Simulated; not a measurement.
ZnS, response to strain

The parent structure is ZnS in the wurtzite structure (space group P6_3mc, No. 186; a = 3.845 Å, c = 6.306 Å). Axes: x lies along a and z along c of the hexagonal cell.

Strains are applied to the cell and any free atomic positions relax; under biaxial strain the out-of-plane vector relaxes too.

All numbers come from PBE/PAW, spin-orbit coupling left out, earlier PAW set.

Notes on the quantities. pressure: mean of the normal stresses, compression positive; energy relative to the base: free energy F.

| case | pressure | electron mass | energy relative to the base | band gap |
|---|---|---|---|---|
| base | 0.00 GPa | 0.16 mₑ along c, 0.18 mₑ across (at Γ) | 0 meV/atom | 2.07 eV |
| biaxial strain +2.28 %, plane normal [001], relaxed out of plane | -2.03 GPa | – | – | 1.93 eV |
| isotropic strain −2.71 % | 6.84 GPa | 0.17 mₑ along c, 0.20 mₑ across (at Γ) | +32 meV/atom | 2.45 eV |
| isotropic strain −2.62 % | 6.57 GPa | 0.17 mₑ along c, 0.20 mₑ across (at Γ) | +29 meV/atom | 2.43 eV |
| isotropic strain −1.24 % | 2.81 GPa | 0.16 mₑ along c, 0.19 mₑ across (at Γ) | +6.3 meV/atom | 2.24 eV |
| tensor shear ε_yz = −0.98 % | 0.00 GPa | 0.16 mₑ along z, 0.18 mₑ across (at Γ) | +0.7 meV/atom | 2.06 eV |

Masses are band curvatures over ±0.01 Å⁻¹ around the edge. Stability against distortions was not tested.
